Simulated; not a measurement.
Start from HgTe in the zinc blende structure (space group F-43m, No. 216; a = 6.651 Å).

Structures relaxed with PBE/PAW, without spin-orbit coupling.

Base:

Simulated powder pattern, Cu Kα1, λ = 1.54056 Å (kinematic, ideal powder, no thermal factors, no anomalous dispersion; the 14 strongest lines at most, above 2 %, up to 2θ = 90°):

```json
[
 {"2θ (°)": "23.14", "I/Imax (%)": "100", "hkl": "(111)"},
 {"2θ (°)": "26.79", "I/Imax (%)": "5.4", "hkl": "(200)"},
 {"2θ (°)": "38.24", "I/Imax (%)": "78", "hkl": "(220)"},
 {"2θ (°)": "45.18", "I/Imax (%)": "52", "hkl": "(311)"},
 {"2θ (°)": "55.20", "I/Imax (%)": "14", "hkl": "(400)"},
 {"2θ (°)": "60.64", "I/Imax (%)": "22", "hkl": "(331)"},
 {"2θ (°)": "62.39", "I/Imax (%)": "2.4", "hkl": "(420)"},
 {"2θ (°)": "69.14", "I/Imax (%)": "28", "hkl": "(422)"},
 {"2θ (°)": "74.00", "I/Imax (%)": "16", "hkl": "(333)"},
 {"2θ (°)": "81.87", "I/Imax (%)": "9.0", "hkl": "(440)"},
 {"2θ (°)": "86.50", "I/Imax (%)": "17", "hkl": "(531)"}
]
```

After one change:

Simulated powder pattern, Cu Kα1, λ = 1.54056 Å (kinematic, ideal powder, no thermal factors, no anomalous dispersion; the 18 strongest lines at most, above 2 %, up to 2θ = 90°):

```
2θ (°)  I/Imax (%)
------  ----------
25.49          100
42.23           76
49.98           46
61.26           12
67.45           18
77.22           24
82.89           14
```

**Question.** What was done to the base?
A. Te → H
B. Te → Sb
C. Hg → Au
D. Hg → Pd

**Answer.** D, Hg → Pd. Its volume per atom is 27.64 Å³ against 36.77 Å³, and its space group is F-43m (No. 216).

Swap products start from the parent's structure and symmetry; they can be hypothetical, and stability was not tested. No spin polarisation for PdTe, AuTe (odd electron count), HgSb (odd electron count) and HgH (odd electron count).
